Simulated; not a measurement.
Response to strain in PbO2

The parent structure is PbO$_{2}$ in the rutile structure (space group P4_2/mnm, No. 136).

```yaml
crystal:
  lattice:
    - [5.08163, 0.00000, 0.00000]
    - [0.00000, 5.08163, 0.00000]
    - [0.00000, 0.00000, 3.44364]
  atoms:
    - { symbol: Pb, position: [0.00000, 0.00000, 0.00000] }
    - { symbol: Pb, position: [0.50000, 0.50000, 0.50000] }
    - { symbol: O, position: [0.30796, 0.30796, 0.00000] }
    - { symbol: O, position: [0.80796, 0.19204, 0.50000] }
    - { symbol: O, position: [0.19204, 0.80796, 0.50000] }
    - { symbol: O, position: [0.69204, 0.69204, 0.00000] }
```

Cartesian axes are those of the cell as printed.

Strains are applied to the cell and any free atomic positions relax.

Calculations: Kohn–Sham DFT with the PBE functional, run with PAW and 420 eV plane waves, no spin-orbit coupling.

Notes on the quantities. energy relative to the base: free energy F; pressure: mean of the normal stresses, compression positive.

```
variant                         energy relative to the base  pressure  volume per atom
------------------------------  ---------------------------  --------  ---------------
base                                             0 meV/atom   0.0 GPa         14.82 Å³
uniaxial strain ε_zz = +0.60 %                          ___       ___         14.91 Å³
uniaxial strain ε_zz = +1.20 %                +1.5 meV/atom  -1.7 GPa         15.00 Å³
uniaxial strain ε_zz = +1.80 %                +3.4 meV/atom  -2.5 GPa         15.09 Å³
uniaxial strain ε_zz = +2.40 %                +5.9 meV/atom  -3.2 GPa         15.18 Å³
uniaxial strain ε_zz = +3.00 %                +9.1 meV/atom  -3.9 GPa         15.27 Å³
```

### Question
Complete the table.

### Answer

- uniaxial strain ε_zz = +0.60 %, energy relative to the base: +0.4 meV/atom
- uniaxial strain ε_zz = +0.60 %, pressure: -0.9 GPa

No phonon test of stability was made. All final runs are without spin polarisation.
